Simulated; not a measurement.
Data:

```yaml
crystal:
  lattice:
    - [0.00000, 2.43631, 2.43631]
    - [2.54009, 0.00000, 2.43631]
    - [2.54009, 2.43631, 0.00000]
  atoms:
    - { symbol: N, position: [0.00000, 0.00000, 0.00000] }
    - { symbol: Y, position: [0.50000, 0.50000, 0.50000] }
```

No spin polarisation.

Computed with plane-wave PAW DFT at the PBE level (unnamed code 420 eV), no SOC, earlier PAW set. Γ-centred 12×12×12 mesh, Fermi–Dirac width 0.05 eV.

Q: Predict the valence-band top at Γ, gap character, space group and band gap.

A: The valence-band top at Γ (three highest levels, from the VBM) comes out as 0.00, 0.00, -0.15 eV and the gap character is indirect, Γ → X. The space group is I4/mmm (No. 139). The band gap is 0.16 eV.

Load acts through the strain it causes; cell and atoms are relaxed under it. Stability under load was not tested beyond the relaxation. The cell was made from YN in the rock salt structure (space group Fm-3m, No. 225) by this change: uniaxial stress, 8 GPa tension along x. A zero or small gap of YN can be the functional's error rather than a property of the material.
